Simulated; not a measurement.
Starting structure for the (210) surface of rock-salt ZrN in its 1x1 cell (cut with top plane N + Zr, bottom plane N + Zr), outermost plane spacing 1.03 Å in the ideal cut.

```
CELL_PARAMETERS angstrom
      4.59469     0.00000     0.00000
     -2.29735     5.13702     0.00000
      0.00000     0.00000    26.50000
ATOMIC_POSITIONS crystal
  N  0.80000 0.60000 0.30615
  Zr 0.30000 0.60000 0.30615
  N  0.10000 0.20000 0.34492
  Zr 0.60000 0.20000 0.34492
  N  0.40000 0.80000 0.38369
  Zr 0.90000 0.80000 0.38369
  N  0.70000 0.40000 0.42246
  Zr 0.20000 0.40000 0.42246
  N  0.00000 0.00000 0.46123
  Zr 0.50000 0.00000 0.46123
  N  0.30000 0.60000 0.50000
  Zr 0.80000 0.60000 0.50000
  N  0.60000 0.20000 0.53877
  Zr 0.10000 0.20000 0.53877
  N  0.90000 0.80000 0.57754
  Zr 0.40000 0.80000 0.57754
  N  0.20000 0.40000 0.61631
  Zr 0.70000 0.40000 0.61631
  N  0.50000 0.00000 0.65508
  Zr 0.00000 0.00000 0.65508
  N  0.80000 0.60000 0.69385
  Zr 0.30000 0.60000 0.69385
```

The numbers are results of PBE (plane waves to 420 eV, PAW), not measurements.

Slab: 22 atoms, N11Zr11, 10.3 Å thick at the start (thin: gaps and levels are the slab's own); k 9x8x1, smearing 0.1 eV, dipole-corrected; all atoms relaxed; held to the part of the start's symmetry that mesh and held atoms allow; no spin, no spin-orbit, no U.

Question: Which atoms move most when this structure relaxes, how far, and what energy is gained?

Answer: the energy falls by 1.17 eV. Moves over a fifth of the largest (Å, atoms counted from 1):

```json
[
 {"atom": "Zr2", "Δx": "0.00", "Δy": "-0.09", "Δz": "0.17"},
 {"atom": "Zr22", "Δx": "0.00", "Δy": "0.09", "Δz": "-0.17"},
 {"atom": "Zr6", "Δx": "0.00", "Δy": "0.11", "Δz": "-0.12"},
 {"atom": "Zr18", "Δx": "0.00", "Δy": "-0.11", "Δz": "0.12"},
 {"atom": "Zr4", "Δx": "0.00", "Δy": "0.10", "Δz": "0.11"},
 {"atom": "Zr20", "Δx": "0.00", "Δy": "-0.10", "Δz": "-0.11"},
 {"atom": "N1", "Δx": "0.00", "Δy": "-0.10", "Δz": "0.03"},
 {"atom": "N21", "Δx": "0.00", "Δy": "0.10", "Δz": "-0.03"},
 {"atom": "N3", "Δx": "0.00", "Δy": "0.08", "Δz": "-0.01"},
 {"atom": "N19", "Δx": "0.00", "Δy": "-0.08", "Δz": "0.01"},
 {"atom": "Zr10", "Δx": "0.00", "Δy": "-0.04", "Δz": "-0.04"},
 {"atom": "Zr14", "Δx": "0.00", "Δy": "0.04", "Δz": "0.04"},
 {"atom": "Zr8", "Δx": "0.00", "Δy": "0.02", "Δz": "0.05"},
 {"atom": "Zr16", "Δx": "0.00", "Δy": "-0.02", "Δz": "-0.05"},
 {"atom": "N5", "Δx": "0.00", "Δy": "-0.02", "Δz": "-0.04"},
 {"atom": "N17", "Δx": "0.00", "Δy": "0.02", "Δz": "0.04"}
]
```

Path of the relaxation:

```csv
step,E − E_final (eV),largest force component (eV/Å)
1,1.167,2.207
2,0.192,0.780
3,0.015,0.262
4,0.002,0.105
5,0.000,0.015
6,0.000,0.015
```
